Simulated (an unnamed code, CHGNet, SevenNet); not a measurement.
**C axis length of ZnCl2 (P4₂/nmc, No. 137) at several levels of theory**

No measured value is used here.

| level (code) | value (Å) |
|---|---|
| CHGNet 0.3.0 (CHGNet) | 15.879 |
| SevenNet-0 (SevenNet) | … |
| SevenNet-l3i5 (SevenNet) | 12.902 |
| LDA (unnamed code) | 10.277 |
| PBE (unnamed code) | … |
| PBEsol (unnamed code) | 11.489 |
| PBE-D3(BJ) (unnamed code) | 10.767 |
| PBE-D4 (unnamed code) | 10.780 |

**Question.** What belongs in the gaps?

**Answer.** 
- SevenNet-0 (SevenNet), value (Å): 13.967
- PBE (unnamed code), value (Å): 12.466

CHGNet 0.3.0, SevenNet-0, SevenNet-l3i5: the cell moved over 20 % in volume from its start. LDA, PBE, PBEsol: the cell comes from a level without a dispersion term, which matters for the spacing of layers, chains or molecules. The unnamed code's density-functional and Hartree–Fock values are scalar-relativistic unless marked +SOC, with PAW data made under PBE.

Machine-learned potentials (CHGNet 0.3.0, SevenNet-0, SevenNet-l3i5) are trained on DFT data, which may include these solids.
